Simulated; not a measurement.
# A computed series for CsPbCl3: response to strain

Start from CsPbCl3 in the cubic perovskite structure (space group Pm-3m, No. 221; a = 5.619 Å). Axes: x, y, z lie along the cube axes.

Strains are applied to the cell and any free atomic positions relax; under biaxial strain the out-of-plane vector relaxes too.

Level of theory: PBEsol, spin-orbit coupling left out.

| case | ratio −ε⊥/ε∥ | band gap | electron mass |
|---|---|---|---|
| base | – | 1.83 eV | – |
| biaxial strain +0.50 %, plane normal [111], relaxed out of plane | – | 1.81 eV | 0.18 mₑ out of plane, 0.31 mₑ in plane (at R) |
| biaxial strain +1.00 %, plane normal [111], relaxed out of plane | 1.39 | 1.80 eV | 0.19 mₑ out of plane, 0.32 mₑ in plane (at R) |
| biaxial strain +1.50 %, plane normal [111], relaxed out of plane | 1.38 | 1.78 eV | 0.19 mₑ out of plane, 0.32 mₑ in plane (at R) |
| biaxial strain +2.00 %, plane normal [111], relaxed out of plane | ___ | ___ | 0.19 mₑ out of plane, 0.32 mₑ in plane (at R) |
| biaxial strain +2.50 %, plane normal [111], relaxed out of plane | 1.35 | 1.75 eV | 0.20 mₑ out of plane, 0.32 mₑ in plane (at R) |

**Question.** Fill in the withheld entries from the trend.

**Answer.** 
- biaxial strain +2.00 %, plane normal [111], relaxed out of plane, ratio −ε⊥/ε∥: 1.36
- biaxial strain +2.00 %, plane normal [111], relaxed out of plane, band gap: 1.76 eV

With Pb present, leaving out spin-orbit coupling can change the band edges. Effective masses come from finite differences of ±0.01 Å⁻¹. Whether these cells are dynamically stable was not tested. Many cubic perovskites are stable only at high temperature; tilts and polar distortions were not tested. This is not the structure that CsPbCl3 has at room temperature and ambient pressure.
